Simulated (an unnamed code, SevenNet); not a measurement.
**Fluorite SrF2: lattice parameter a by level of theory**

No measured value is used here.

```csv
level (code),value (Å)
SevenNet-l3i5,5.862
PBE (unnamed code),5.857
PBE-D3(BJ) (unnamed code),5.817
r²SCAN-D4 (unnamed code),…
Hartree–Fock (unnamed code),5.878
```

Problem. What belongs in the gaps?

Solution. 
- r²SCAN-D4 (unnamed code), value (Å): 5.780

Cutoffs and k meshes differ between the levels. The unnamed code's density-functional and Hartree–Fock values are scalar-relativistic unless marked +SOC, with PAW data made under PBE.

Machine-learned potentials (SevenNet-l3i5) are trained on DFT data: a solid inside that data is no test of them.
